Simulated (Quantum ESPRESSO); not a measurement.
A user runs Quantum ESPRESSO on Mn₃Si (P4/mmm, 4 atoms in the cell) and asks whether the run is sound. The aim is a self-consistent single point with DFT, PBEsol, plane waves, SSSP 1.1.2 efficiency (PBE) pseudopotentials.

Cell that was meant: a = 2.7912 Å, b = 2.7912 Å, c = 5.6843 Å, α = 90.00°, β = 90.00°, γ = 90.00°.

Part of the input:

```fortran
   occupations = 'smearing'
   smearing = 'gauss'
   degauss = 0.0099958
   tot_charge = -1
   nspin = 2
   starting_magnetization(1) = 0.267
   input_dft = 'pbesol'
```

The program printed (abridged):

```
     Message from routine setup:
     using ibrav=0 with symmetry is DISCOURAGED, use correct ibrav instead
     G-vector sticks info
   [... lines left out ...]
        k(    1) = (   0.0000000   0.0000000   0.0000000), wk =   0.0068027
        k(    2) = (   0.0000000   0.0000000   0.1636780), wk =   0.0136054
        k(    3) = (   0.0000000   0.1428571   0.0000000), wk =   0.0272109
   [... 17 lines left out ...]

     Dense  grid:    40425 G-vectors     FFT dimensions: (  36,  36,  72)

     Smooth grid:    14269 G-vectors     FFT dimensions: (  24,  24,  50)

     Initial potential from superposition of free atoms

     starting charge      47.4992, renormalised to      50.0000
     Self-consistent Calculation

     iteration #  1     ecut=    50.00 Ry     beta= 0.30

---- Real-time Memory Report at c_bands before calling an iterative solver
           177 MiB given to the printing process from OS
            72 MiB allocation reported by mallinfo(arena+hblkhd)
------------------

     total energy              =    -639.49118539 Ry
     estimated scf accuracy    <      12.80868923 Ry

     total magnetization       =     3.22 Bohr mag/cell
     absolute magnetization    =     3.62 Bohr mag/cell

     iteration #  2     ecut=    50.00 Ry     beta= 0.30

   [... lines left out ...]

     iteration # 32     ecut=    50.00 Ry     beta= 0.30

---- Real-time Memory Report at c_bands before calling an iterative solver
           235 MiB given to the printing process from OS
           100 MiB allocation reported by mallinfo(arena+hblkhd)
------------------

     Magnetic moment per site  (integrated on atomic sphere of radius R)
     atom   1 (R=0.358)  charge= 13.4685  magn= -0.0990
     atom   2 (R=0.358)  charge= 13.4685  magn= -0.0990
     atom   3 (R=0.358)  charge= 13.3713  magn=  1.0571
     atom   4 (R=0.358)  charge=  2.1850  magn=  0.0229
     End of self-consistent calculation

     the Fermi energy is    18.7245 ev

!    total energy              =    -642.89791408 Ry
     estimated scf accuracy    <          4.6E-11 Ry
     smearing contrib. (-TS)   =      -0.00281952 Ry
     internal energy E=F+TS    =    -642.89509456 Ry

     total magnetization       =     0.90 Bohr mag/cell
     absolute magnetization    =     1.38 Bohr mag/cell

     convergence has been achieved in  32 iterations

     Forces acting on atoms (cartesian axes, Ry/au):

     atom    1 type  1   force =     0.00000000    0.00000000   -0.02569569
     atom    2 type  1   force =     0.00000000    0.00000000    0.02569569
     atom    3 type  1   force =     0.00000000    0.00000000    0.00000000
   [... lines left out ...]

     Total force =     0.036339     Total SCF correction =     0.000013

          total   stress  (Ry/bohr**3)                   (kbar)     P=      646.96
   0.00431580   0.00000000   0.00000000          634.88        0.00        0.00
   0.00000000   0.00431580   0.00000000            0.00      634.88        0.00
   0.00000000   0.00000000   0.00456217            0.00        0.00      671.12

   JOB DONE.
```

Task: Can these results be used? Check the input.

Result: The run is not sound. The fault is an unintended net charge. A charged periodic cell changes the electron count and is neutralised by a uniform background, so energy, forces and pressure belong to another system. To fix it, remove the charge. The run converged in 32 iterations without an error; against the sound input the pressure goes from -10.80 to 64.70 GPa, the largest force goes from 0.109 to 0.661 eV/Å and the size of the net moment goes from 0.29 to 0.23 μB/atom. The full log also holds: “c_bands:  1 eigenvalues not converged”.

An input that runs soundly differs in these lines (not the only fix; some lines may just follow from the change or write a value another way):
```diff
-   tot_charge = -1
```

With that input, the run converged in 33 iterations: free energy E − TS -8765.5597 eV; Fermi level (on the code's own zero) 18.21 eV; pressure -10.80 GPa; largest force (vector length) 0.109 eV/Å; size of the cell's spin moment 1.17 μB (DFT, PBEsol, plane waves, SSSP 1.1.2 efficiency (PBE) pseudopotentials).

On the sound input: the starting cell comes from a database of computed structures (which also holds hypothetical and non-ambient phases and stackings), without a prior relaxation at this level. The three Mn moments were started parallel and ended ferrimagnetic (-0.28, -0.28 and 1.68 μB); no other starting order was tried, so a lower magnetic state is possible. With a pressure of about -11 GPa the cell is away from its equilibrium volume at this level. Without a gap this mesh is coarse (it stands for a supercell whose shortest vector is 17 Å).
